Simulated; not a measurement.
Starting geometry of a relaxation of a model of amorphous Si$_{64}$Ge$_{32}$, as a machine-learned potential (CHGNet) left it. It is a model cell: composition and starting density were chosen by hand, and all elements were melted together.

```
GeSi2
1.0
   12.79283     0.00000     0.00000
    0.00000    12.79283     0.00000
    0.00000     0.00000    12.79283
Si Ge
64 32
Cartesian
  2.60040   5.15881   9.56878
  8.27149  12.57302  12.67587
  3.31247   3.16795   0.63537
  3.18480   5.61095   0.43951
  0.74567  11.31952   5.65732
 12.36805   0.00764   4.23513
  4.22657   8.62628   8.72947
  0.91883   3.53131   5.55817
 10.94370   5.01840   9.64675
  9.01849   8.91769  11.52785
 10.23252  10.46818   7.20423
  4.21956   0.96294   6.09012
  6.32037   4.71133  12.67763
  3.00781   2.90944   6.61162
  5.90622   5.23930   7.90699
 10.49219   4.93998   7.27651
 12.30736  11.45878   7.66912
 11.33175   8.63068  12.01462
 10.95280   5.24809   0.47262
  9.18195   6.86425   6.94261
  3.60447   8.76975   5.06798
  9.75315   0.63754   1.53729
  4.10137   6.79514   3.58740
  3.87770  10.76478   3.63379
  6.74151  10.69714   5.63719
  6.54014   2.77693   2.86723
 10.79966   2.87213  10.67633
  5.56680   2.65726   0.71892
  4.59888   6.40739   9.53249
  8.17096  10.33368   0.49380
  0.79734  10.46739   9.38135
  6.96611   7.59446  12.39625
  8.17499   1.35791   5.97443
  6.13658   1.30617   4.68587
  2.86641   2.90225   8.97847
  4.20894  10.26382  12.38716
  5.41308   8.92787   6.68860
 12.08163   1.84217   5.76655
  5.17247   8.80824   2.88944
  4.63155  10.48843  10.10469
  4.95771   6.43152  11.85996
 12.58757   5.49226   6.30853
  7.95932   1.50927   8.26468
 12.11102   0.95898   7.98287
  1.35142   9.05626   5.81047
  6.03623   9.38862   0.77691
 12.54439   7.51383   5.03480
  8.81395   2.70929   2.08164
  2.16149   6.15692   2.48931
  1.51784   5.55223  11.60532
  6.73601   3.34109   9.02764
  4.57655   4.55960   6.08523
  9.75021  10.05907   2.23447
  6.95872   8.69478   4.44084
 12.74147   1.72799  11.40419
  1.32622   4.09181   3.32740
  3.02075  11.83191   5.55474
  9.14819   8.43242   3.74888
 10.08403   1.21327   9.21494
  4.96485   2.01195   9.81755
  0.84151   0.37049   2.27362
  1.19242   1.31127   9.45427
  9.16164   6.32433  10.57876
 11.27226   8.41135   1.55487
  7.31790   6.14525   1.62931
  0.06043  10.51678  11.70602
  2.02050   9.36903   0.21597
  9.94429   3.04231   5.66183
  9.66908  12.19593  10.72133
 10.16905  12.04929   3.51442
  5.77284   4.94045   3.88876
  6.87223   6.88779   6.18359
  7.82768   4.33465  10.89705
  2.66384  12.02170   9.55059
  6.78019  11.55154   9.58291
  2.54077   2.10168   2.64945
  9.73591   6.53327   2.18629
  1.84657   8.66900   8.21306
 11.97719   0.26788   0.41100
  8.94667  10.13701   9.27104
  4.02405  12.56937   0.39586
  8.93298  11.87376   5.74241
 12.11216   6.43070  11.39360
 10.16412   4.20837   3.43887
 10.46392   8.51571   5.76295
  2.23267  11.22685   1.92773
  9.41467   3.43459  12.60094
  1.30342   6.29387   7.93974
  0.56164   7.99210   2.69775
  1.04286   3.40558  12.59454
  6.09559   0.85237  11.96293
  8.04583   7.70521   8.92908
  4.86532   0.08713   8.29187
 12.25282   3.71822   1.87190
  3.11407   6.44024   5.91210
  6.03912  11.92284   3.59462
```

Level of theory: PBE, scalar-relativistic without spin-orbit coupling (plane waves to 420 eV, PAW). Sampling: one k-point at (1/4, 1/4, 1/4); Fermi-Dirac width 0.05 eV; no spin polarisation. The cell may change its shape at fixed volume.

Bonds are counted up to Si-Si 2.68 Å, Si-Ge 2.78 Å, Ge-Ge 2.84 Å.

### Question
What does the relaxation do?

### Answer
The energy falls by 92 meV/atom in 57 steps, and the largest force component goes from 0.86 to 0.019 eV/Å. Self-consistency was reached. Stress components of up to 0.1 GPa stay. Mean coordination at one set of cut-offs (metal atoms count anions alone where O, N, F or Cl are present): Si 4.00 to 4.05, Ge 3.69 to 3.91. A later run seeded with moments lost them.

### Question
How do the atoms move (Å, apart from the cell's own change and a common shift)?

### Answer

```csv
atom,dx,dy,dz
Si40,0.60,-1.91,1.07
Si21,0.17,1.47,0.30
Ge75,0.03,0.07,-1.47
Ge72,0.84,-0.63,-0.97
Ge92,-0.77,-0.62,-0.92
Si46,-0.65,0.55,0.90
Si12,-0.37,0.51,-1.01
Si39,0.65,-0.82,-0.02
Si32,0.43,0.95,-0.11
Si10,0.06,-0.59,-0.85
Ge81,-0.41,-0.40,-0.76
Si63,-0.29,-0.14,-0.84
Si57,0.21,0.49,0.73
Ge67,-0.39,0.34,0.66
Si24,0.45,0.46,-0.38
Si30,-0.57,0.07,0.38
Ge65,-0.03,0.62,-0.29
Ge93,-0.43,-0.41,0.22
Ge86,0.18,0.59,-0.07
Ge95,0.52,0.28,0.16
Ge96,0.49,0.31,-0.17
Si36,-0.29,-0.46,0.26
Ge77,-0.31,-0.19,0.47
Ge74,-0.16,0.10,0.56
Si64,-0.29,-0.48,-0.10
Si54,-0.13,0.01,0.50
Si47,0.28,0.42,0.00
Si29,-0.10,-0.49,-0.05
Si37,-0.36,-0.31,-0.12
Si45,0.31,0.34,0.18
Si5,0.18,0.29,0.35
Si15,0.24,-0.35,0.21
Si7,0.25,-0.36,0.17
Si51,0.11,-0.38,0.24
Si58,-0.06,-0.13,0.42
Ge88,0.34,0.17,-0.20
Ge91,-0.40,-0.01,0.10
Si25,0.21,0.35,-0.04
Ge66,-0.26,-0.07,0.30
Si16,0.36,-0.02,-0.14
Si50,-0.21,-0.30,-0.13
Si53,-0.24,-0.30,0.06
Si42,0.21,0.28,-0.15
Ge87,0.12,0.34,0.02
Si19,0.16,0.30,-0.08
Si31,0.05,-0.03,0.34
Si43,0.00,-0.35,-0.03
Si1,-0.19,-0.25,-0.13
Ge78,0.22,0.12,0.22
Si4,-0.31,0.07,-0.09
Ge94,0.09,0.31,0.02
Si2,-0.25,-0.13,-0.16
Ge85,0.20,0.08,0.24
Si3,-0.13,0.19,0.23
Si13,-0.04,0.31,0.09
Ge76,0.02,0.11,0.30
Ge82,0.21,0.17,-0.17
Ge83,-0.01,0.00,-0.31
Ge84,0.07,-0.25,-0.17
Si20,0.25,-0.18,-0.02
Ge69,0.14,-0.20,0.17
Si60,-0.06,-0.29,-0.06
Ge80,-0.13,0.26,-0.03
Si41,-0.27,-0.06,-0.04
Ge79,-0.08,-0.24,-0.12
Si61,-0.07,0.27,0.00
Si28,-0.14,0.21,-0.12
Si22,-0.17,-0.16,-0.15
Ge90,-0.10,-0.23,0.10
Si18,-0.20,-0.14,-0.12
Si17,0.05,-0.01,0.26
Si52,0.17,0.05,0.21
Ge70,0.12,-0.16,-0.15
Si34,0.08,0.18,-0.07
Ge89,-0.12,0.05,-0.16
Si8,0.02,0.17,0.11
Si48,0.00,-0.07,-0.19
Ge68,0.19,0.06,0.01
Ge73,-0.08,0.12,0.14
Si33,0.08,0.17,-0.03
Si35,-0.02,-0.19,0.01
Si26,0.02,0.12,-0.14
Ge71,-0.04,-0.09,0.15
Si56,0.06,0.12,0.09
Si59,-0.05,-0.07,0.14
Si11,0.06,0.15,0.04
Si55,-0.14,-0.07,-0.02
Si23,-0.04,-0.14,0.06
Si49,-0.08,0.11,-0.02
Si14,0.03,0.13,-0.01
Si62,-0.07,-0.09,0.07
Si9,-0.07,-0.04,-0.10
Si6,0.11,-0.01,0.05
Si44,-0.07,-0.03,0.09
Si27,-0.07,0.02,0.06
Si38,0.08,0.00,0.03
```
